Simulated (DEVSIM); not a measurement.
Structure: CdTe n-i-p diode, at 250 K.

Layer 1 from the left is CdTe, thickness (μm) 0.580, Nd (cm⁻³) 1.3e17, τn (s) 1.9e-8, τp (s) 1.9e-8. Layer 2 from the left is CdTe, thickness (μm) 0.440, Na (cm⁻³) 2.4e12, τn (s) 1.9e-8, τp (s) 1.9e-8. Layer 3 from the left is CdTe, thickness (μm) 0.440, Na (cm⁻³) 4.8e17, τn (s) 1.9e-8, τp (s) 1.9e-8.

Left contact: ohmic. Right contact: ohmic. Voltage is applied to the left contact. Recombination: SRH at mid-gap, radiative. Mobility is constant in doping.

This is a model device: material constants are rounded textbook-type values typed into the input, and sizes, dopings and lifetimes were drawn at random. Values at 300 K; Nc and Nv go as T^1.5, mobilities as T to minus their exponent, the gap by Varshni's rule with the affinity fixed.

CdTe: gap (eV) 1.5, affinity (eV) 4.28, permittivity 10.2, Nc (cm⁻³) 8e17, Nv (cm⁻³) 1.8e19, μn (cm²/Vs) 1000, μp (cm²/Vs) 80, T exponent of μn 1.7, T exponent of μp 1.5, B (cm³/s) 1e-10, Varshni α (eV/K) 0.00031, Varshni β (K) 108.

DEVSIM, 1D drift-diffusion, Boltzmann statistics, complete ionisation; no tunnelling, impact ionisation, image-force lowering or self-heating.

Problem. What does the simulation give for the dark forward voltage at 100 A/cm², the potential step across the device at zero bias?

Solution. dark forward voltage at 100 A/cm² 1.299 V; potential step across the device at zero bias 1.409 V.
